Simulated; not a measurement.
Consider the surface energy of the NbAs(001) slab, the mean of its two faces. Reaction: 4 NbAs (I4₁md) → cell A.

Cell A: a slab of NbAs (I4₁md) cut along (001), 8 atoms, square cell of 3.47 Å (12.1 Å²), symmetry Pmm2 within 0.02 Å, 10.7 Å thick under 16 Å of vacuum, in-plane vectors held at the crystal's; planes from bottom to top: (Nb | As) × 4, its two faces unlike (dipole correction applied); all atoms within 0.5 Å of the crystal's sites, in a cell too small to show a reconstruction; the host is a cell whose start was taken from, or built on, an entry of a structure database, and that this text hasn't matched to a measured one; spin state with PBE: run without spin, k-point mesh 9×9×1.
```
NbAs
1.0
    3.47280     0.00000     0.00000
    0.00000     3.47280     0.00000
    0.00000     0.00000    26.78608
Nb As
4 4
Direct
  0.50000   0.50000   0.62853
  0.50000   0.00000   0.30256
  0.00000   0.00000   0.40825
  0.00000   0.50000   0.51717
  0.00000   0.00000   0.59095
  0.00000   0.50000   0.70029
  0.50000   0.50000   0.37079
  0.50000   0.00000   0.48146
```

Reference: NbAs (I4₁md), 4 atoms in the cell, the relaxed perfect crystal repeated, atoms not moved again; this is a cell whose start was taken from, or built on, an entry of a structure database, and that this text hasn't matched to a measured one; spin state with PBE: run without spin, k-point mesh 9×9×5 on the run's own vectors.

Computed with an electronic-structure code (plane waves, PAW), its PAW set soft_1, cutoff 420 eV, 500 eV for r2SCAN. The structures are at rest with PBE, within the held lattices; other levels are single points on them. Neutral cells; Fermi-Dirac smearing of at most 0.05 eV in the solids, energies taken to zero width. The lattices are those relaxed with PBE, so at other levels the solids can be strained, which adds to the spread. A dispersion term (D3(BJ), or D4 for r2SCAN) was computed beside these levels and is taken off wherever the name lacks it. Space groups of crystals are read within 0.01 Å. Nuclei at rest; no vibrational terms. Cells are local rest points, mostly with their start's symmetry. No correction for cell size.

Predict the value from PBE.

3.43 J/m², for 4 NbAs (I4₁md) → cell A.

List the value at the remaining levels and say how far they part.


```tsv
Level	value (J/m²)	less PBE
r2SCAN	3.68	0.25
```

The levels shown span 0.25 J/m², from PBE (3.43) to r2SCAN (3.68).

The program is a quantum-chemistry and plane-wave code.
